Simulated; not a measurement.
Pressure series in TaN

The reference is TaN in the rock salt structure (space group Fm-3m, No. 225; a = 4.376 Å).

Cell and atoms are relaxed at each pressure.

Levels (PAW): PBEsol (420 eV, no spin-orbit coupling); r2SCAN (500 eV, spin-orbit coupling left out); PBEsol+SOC (420 eV, with spin-orbit coupling).

Pressures by level, all at the geometries relaxed with PBEsol:

| case | PBEsol | r2SCAN | PBEsol+SOC |
|---|---|---|---|
| base | 0.0 GPa | 5.1 GPa | -0.1 GPa |
| pressure −1 GPa | -1.0 GPa | 4.1 GPa | -1.1 GPa |
| pressure 0.9 GPa | 0.9 GPa | 6.1 GPa | 0.8 GPa |
| pressure 4.5 GPa | 4.5 GPa | 9.8 GPa | 4.4 GPa |
| pressure 9 GPa | 9.0 GPa | 14.5 GPa | 8.9 GPa |
| pressure 15 GPa | 15.0 GPa | 20.8 GPa | 14.8 GPa |
| pressure 22.5 GPa | 22.5 GPa | 28.6 GPa | 22.3 GPa |
| pressure 30 GPa | 30.0 GPa | 36.4 GPa | 29.8 GPa |

Single points use the geometry relaxed with PBEsol. Their cutoffs differ, which shifts pressures a little. The spin-orbit shifts are approximate. Load acts through the strain it causes; cell and atoms are relaxed under it. Stability against distortions was not tested. No other phases were tried under pressure. The runs without spin-orbit coupling are not spin-polarised. This is not the structure that TaN has at room temperature and ambient pressure.
